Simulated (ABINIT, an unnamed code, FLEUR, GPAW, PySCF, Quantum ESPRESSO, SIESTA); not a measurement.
Code comparison for BAs (F-43m, 2 atoms in the cell)

Self-consistent single point.

```xyz
2
Lattice="0.0000 2.3900 2.3900 2.3900 0.0000 2.3900 2.3900 2.3900 0.0000" Properties=species:S:1:pos:R:3 pbc="T T T"
B      0.0000     0.0000     0.0000
As     1.1950     1.1950     1.1950
```

Shared settings, as the unnamed code writes them: kpoints.mp_grid.grid = 2 2 2; scf.occupations.method = fermi_dirac; scf.occupations.width = 0.05 eV. Potentials and cutoffs stand in the table.

```
code                                                                                                                                model  gap on the mesh (eV)           cutoff
----------------  -----------------------------------------------------------------------------------------------------------------------  --------------------  ---------------
Quantum ESPRESSO                                                                         PBE, SSSP 1.1.2 precision (PBE) pseudopotentials                 1.260            50 Ry
GPAW                                                                                         PBE, GPAW PAW datasets PBE (gpaw-data 1.0.1)                 1.288           950 eV
SIESTA            GGA PBE, numerical atomic orbitals TZP, PseudoDojo PBE standard norm-conserving potentials (rewritten from UPF to PSML)                 1.655      grid 400 Ry
unnamed                                                                                                            PBE, default PAW files                 1.300          default
FLEUR                                                                        PBE, all-electron FLAPW (FLEUR), scalar-relativistic valence                 1.349  Kmax 4.6 1/bohr
PySCF                            PBE, Gaussian basis gth-dzvp-molopt-sr, GTH pseudopotentials gth-pbe, FFT density fitting with multigrid                 1.334       grid 60 Ha
ABINIT                                                                                                        PBE, PAW (JTH v2.0 PBE PAW)                 1.299            40 Ry
```

Gaps are read on the mesh. Another mesh or the band path gives a smaller gap, so these values are not converged in the mesh.

The spread over the programs that give each value: gap on the mesh within 0.395 eV.

SIESTA and PySCF use small atom-centred bases, whose incompleteness enters pressures, forces and empty levels differently from a plane-wave cutoff. FLEUR treats all electrons, but the usual bases taken here (sphere radii, linearisation, local orbitals, empty states) were not tested for convergence, so the values are no reference for the others. In the gap, SIESTA (by 0.362) lies more than 0.12 eV from the median of the plane-wave programs.

On the base mesh (8 8 8) the same programs gave: the unnamed code pressure 2.40 GPa, gap on the mesh 1.199 eV; Quantum ESPRESSO pressure 3.15 GPa, gap on the mesh 1.185 eV; ABINIT pressure 2.48 GPa, gap on the mesh 1.196 eV; GPAW gap on the mesh 1.198 eV; PySCF gap on the mesh 1.247 eV; FLEUR gap on the mesh 1.228 eV; SIESTA pressure 6.40 GPa, gap on the mesh 1.425 eV.

The values differ from the base mesh's, so the mesh still matters here: the table compares the programs at equal settings.

The starting cell has typed, rounded lattice constants, without a prior relaxation at this level.

Left out of this page: CP2K (on another mesh); Elk (not drawn, or without a comparable value).

Keys are those of the unnamed code.
